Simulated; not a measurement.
A self-consistent single point of CdIn2S4 (Fd-3m, 14 atoms in the cell) with the unnamed code.

Method: PBE (plane waves, PAW; the unnamed code).

```
Cd(InS2)2
1.0
    0.00000     5.28837     5.28837
    5.28837     0.00000     5.28837
    5.28837     5.28837     0.00000
Cd In S
2 4 8
Direct
  0.00000   0.00000   0.00000
  0.25000   0.25000   0.25000
  0.62500   0.62500   0.62500
  0.12500   0.62500   0.62500
  0.62500   0.62500   0.12500
  0.62500   0.12500   0.62500
  0.38600   0.38600   0.38600
  0.40800   0.86400   0.86400
  0.38600   0.38600   0.84200
  0.86400   0.40800   0.86400
  0.84200   0.38600   0.38600
  0.86400   0.86400   0.86400
  0.38600   0.84200   0.38600
  0.86400   0.86400   0.40800
```

Reference input (self-consistent single point, DFT, PBE, plane waves, default PAW files): kpoints.mp_grid.grid = 4 4 4; hamiltonian.xc = pbe; hamiltonian.pseudopotentials = {kind: paw} (the program's default PAW files); scf.occupations.method = fermi_dirac; scf.occupations.width = 0.136 eV. This run's input differs from it in these lines:

Unnamed-code input:
```diff
@@ -21,3 +21,3 @@
 kpoints:
-  mp_grid: { grid: [4, 4, 4] }
+  mp_grid: { grid: [3, 3, 3] }
 hamiltonian:
```

Output, abridged:

```
SCF iter   1: F=—  HF=-46123.999692 eV  |F-HF|=—  |Δ(HF+E_count)|=         —  Δρ=6.30e-4  dr2=9.24e-4  ethr=1.77e-3  ⟨swp⟩=7.8  Hψ=1379  notcnv=0  defer=2
all-band conjugate gradients solve this SCF's bands
preconditioner: auto → Resta (q_TF=auto, 2.409 Å⁻¹)
SCF iter   2: F=—  HF=-46124.000146 eV  |F-HF|=—  |Δ(HF+E_count)|=   4.54e-4  Δρ=4.07e-4  dr2=4.51e-4  ethr=6.60e-7  ⟨swp⟩=2.8  Hψ=745  notcnv=0  defer=2
SCF iter   3: F=—  HF=-46124.000577 eV  |F-HF|=—  |Δ(HF+E_count)|=   4.32e-4  Δρ=1.23e-4  dr2=3.89e-5  ethr=3.22e-7  ⟨swp⟩=2.5  Hψ=557  notcnv=0  defer=2
SCF iter   4: F=—  HF=-46124.000563 eV  |F-HF|=—  |Δ(HF+E_count)|=   1.45e-5  Δρ=3.77e-5  dr2=7.57e-6  ethr=2.78e-8  ⟨swp⟩=2.0  Hψ=504  notcnv=0  defer=2
SCF iter   5: F=—  HF=-46124.000566 eV  |F-HF|=—  |Δ(HF+E_count)|=   3.26e-6  Δρ=1.31e-5  dr2=1.08e-6  ethr=5.41e-9  ⟨swp⟩=2.0  Hψ=427  notcnv=0  defer=2
SCF iter   6: F=-46124.000567 eV  HF=-46124.000567 eV  |F-HF|=2.62e-10  |Δ(HF+E_count)|=   4.85e-7  Δρ=2.59e-6  dr2=4.71e-8  ethr=7.14e-11  ⟨swp⟩=9.0  Hψ=1709  notcnv=0
SCF 1 converged in 6 iterations: F = -46124.000567 eV  dr2 = 4.71e-8
Free energy (F): -46124.000567 eV
Internal energy: -46123.999319 eV  (E = F + TS)
E sigma→0 (E₀):  -46123.999943 eV
Entropy (-TS):   -0.001248 eV (-0.089 meV/atom)
Fermi energy:    9.046920 eV
--- Forces (eV/Å), atoms counted from 1 ---
  atom   1  Cd    -0.00000000    -0.00000000     0.00000000
  atom   2  Cd    -0.00000000     0.00000000    -0.00000000
  atom   3  In     0.00000000    -0.00000000     0.00000000
  atom   4  In     0.00000000     0.00000000    -0.00000000
  atom   5  In     0.00000000    -0.00000000    -0.00000000
  atom   6  In     0.00000000     0.00000000    -0.00000000
  atom   7  S     -0.54531890    -0.54531890    -0.54531890
  atom   8  S      0.54531890    -0.54531890    -0.54531890
   [... lines left out ...]
  atom  14  S     -0.54531890    -0.54531890     0.54531890
--- Stress (GPa, compression-positive) ---
       11.441280      -0.000000      -0.000000
       -0.000000      11.441280      -0.000000
        0.000000      -0.000000      11.441280
  P = ⅓ Tr σ = 11.4413 GPa (114.413 kbar)
  The stress holds the Pulay correction. Without it, at fixed plane waves, as pw.x and ABINIT print it: P = 11.3955 GPa
```

The run converged in 6 iterations. Against the reference run the free energy goes up by 2.0 meV/atom, the pressure moves little (11.42 to 11.44 GPa), the largest force hardly changes (0.946 to 0.945 eV/Å) and the gap on the mesh hardly changes (1.828 to 1.820 eV).

The starting cell comes from a database of published, mostly measured structures (it also holds non-ambient and calculated ones), without a prior relaxation at this level. Its lattice was rescaled by a random factor within 2.5 % of one. The unnamed code's pressure includes its estimate of the finite-basis (Pulay) stress.
